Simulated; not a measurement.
Base system: GaN in the zinc blende structure (space group F-43m, No. 216).

```xyz
2
Lattice="0.0000 2.2744 2.2744 2.2744 0.0000 2.2744 2.2744 2.2744 0.0000" Properties=species:S:1:pos:R:3 pbc="T T T"
N      3.4116     3.4116     3.4116
Ga     0.0000     0.0000     0.0000
```

Cartesian axes are those of the cell as printed.

Computed with DFT with PBE, PAW potentials and a 420 eV plane-wave cutoff, no spin-orbit coupling, earlier PAW set.

Strains are applied to the cell and any free atomic positions relax; under biaxial strain the out-of-plane vector relaxes too.

One change was made to it. Results:

```csv
quantity,base,after
band gap,1.54 eV,1.50 eV
shortest interatomic distance,1.970 Å,1.973 Å
"pressure (mean of the normal stresses, compression positive)",0.01 GPa,-0.89 GPa
gap character,direct at Γ,direct at Γ
```

### Question
Which of these changes matches the shifts?
(A) biaxial strain −1.06 %, plane normal [001], relaxed out of plane
(B) tensor shear ε_xz = −3.02 %
(C) uniaxial strain ε_xx = +1.91 %
(D) uniaxial strain ε_xx = +0.53 %

### Answer
D, uniaxial strain ε_xx = +0.53 %. For comparison, the band gap in the other runs: uniaxial strain ε_xx = +1.91 % gives 1.39 eV; biaxial strain −1.06 %, plane normal [001], relaxed out of plane gives 1.57 eV; tensor shear ε_xz = −3.02 % gives 1.28 eV.

Stability against distortions was not tested. This is not the structure that GaN has at room temperature and ambient pressure. Labels are those of the standard path for the cell's own space group.
